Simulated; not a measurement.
(AlN)5/(MgO)5 wurtzite (10-10) superlattice on AlN (MgO held in this type, which need not be the stable form)

A (10-10) superlattice of 5 layers of AlN and 5 of MgO (both in the wurtzite type), in-plane lattice that of AlN; the cell holds Al10N10Mg10O10 (MgO held in this type, which need not be the stable form). Offsets are the edge of MgO less that of AlN.

Values marked by level come from PBE (plane waves to 420 eV, PAW); HSE06 (plane waves to 420 eV, PAW). Geometries and values that name no level are of the first. Spin–orbit coupling is left out; PBE gaps are too small against experiment. Its k-point mesh 8×5×1, Fermi–Dirac width 0.01 eV. HSE06 ran on meshes of its own (6×4×4); its edges and gaps are taken over the mesh and over extra points off it, mostly where PBE has its edges.

- period: 28.39 Å
- in-plane lattice vector: 3.130 Å
- PBE gap of the superlattice over the mesh and listed points off it: 2.08 eV
- valence offset, MgO less AlN (PBE): -1.80 eV
- valence offset, MgO less AlN (HSE06 edges on the PBE line-up): -2.11 eV
- conduction offset, MgO less AlN (HSE06 edges on the PBE line-up): -2.33 eV
- alignment (HSE06 edges on the PBE line-up): type II (staggered)

```
CELL_PARAMETERS angstrom
      3.13023     0.00000     0.00000
      0.00000     5.01815     0.00000
      0.00000     0.00000    28.38937
ATOMIC_POSITIONS crystal
  Al 0.00000 0.99306 0.00184
  N  0.00000 0.36515 0.00301
  Al 0.50000 0.48295 0.03337
  N  0.50000 0.86536 0.03183
  Al 0.50000 0.98508 0.09622
  N  0.50000 0.36597 0.09721
  Al 0.00000 0.48406 0.12862
  N  0.00000 0.86584 0.12787
  Al 0.00000 0.98449 0.19169
  N  0.00000 0.36591 0.19230
  Al 0.50000 0.48449 0.22400
  N  0.50000 0.86591 0.22339
  Al 0.50000 0.98406 0.28707
  N  0.50000 0.36584 0.28782
  Al 0.00000 0.48508 0.31947
  N  0.00000 0.86597 0.31848
  Al 0.00000 0.98295 0.38233
  N  0.00000 0.36536 0.38386
  Al 0.50000 0.49306 0.41386
  N  0.50000 0.86515 0.41268
  Mg 0.50000 0.99544 0.47995
  O  0.50000 0.39737 0.47739
  Mg 0.00000 0.50347 0.51610
  O  0.00000 0.89841 0.51857
  Mg 0.00000 0.00298 0.58508
  O  0.00000 0.39929 0.58338
  Mg 0.50000 0.50334 0.62127
  O  0.50000 0.89917 0.62259
  Mg 0.50000 0.00333 0.68961
  O  0.50000 0.39932 0.68849
  Mg 0.00000 0.50333 0.72608
  O  0.00000 0.89932 0.72721
  Mg 0.00000 0.00334 0.79442
  O  0.00000 0.39917 0.79310
  Mg 0.50000 0.50298 0.83061
  O  0.50000 0.89929 0.83231
  Mg 0.50000 0.00347 0.89960
  O  0.50000 0.39841 0.89713
  Mg 0.00000 0.49544 0.93575
  O  0.00000 0.89737 0.93831
```
